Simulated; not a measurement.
The reference is Be in the hcp (Mg type) structure (space group P6_3/mmc, No. 194; a = 2.2637 Å, c = 3.5639 Å).

The other end (x = 1) is Sr in the hcp (Mg type) structure (space group P6_3/mmc, No. 194; a model cell): 57.11 Å³/atom, gap zero; this end may not be an ambient phase.

Level of theory: r2SCAN/PAW, no spin-orbit coupling.

Before the change:

- Volume per atom: 7.91 Å³

One thing is altered: a fraction x = 0.5 of the Be sites is given to Sr, ordered in a cell of 8 atoms (starting symmetry Pnma) and fully relaxed.

Starting cell:

```yaml
crystal:
  lattice:
    - [0.00000, 0.00000, -5.70920]
    - [0.00000, -6.28106, 0.00000]
    - [-7.25274, 0.00000, 0.00000]
  atoms:
    - { symbol: Sr, position: [0.25000, 0.66667, 0.00000] }
    - { symbol: Be, position: [0.25000, 0.66667, 0.50000] }
    - { symbol: Sr, position: [0.25000, 0.16667, 0.75000] }
    - { symbol: Be, position: [0.25000, 0.16667, 0.25000] }
    - { symbol: Be, position: [0.75000, 0.83333, 0.75000] }
    - { symbol: Sr, position: [0.75000, 0.83333, 0.25000] }
    - { symbol: Sr, position: [0.75000, 0.33333, 0.50000] }
    - { symbol: Be, position: [0.75000, 0.33333, 0.00000] }
```

Q: What does the calculation give for the volume per atom after the change?

A: The volume per atom increases by 23.23 Å³ to 31.14 Å³.

Q: Estimate the effect on the mixing energy.

A: The mixing energy is +0.33 eV/atom (to 0.01 eV only: unlike meshes or grids).

Each cell is one ordered arrangement of few atoms, which overstates ordering effects compared with a random alloy. Stability against distortions was not tested. Under x(Sr) = 0.5, 8 atoms, Pnma the cell changed shape so far that it is another structure. This is not the structure that Sr has at room temperature and ambient pressure.
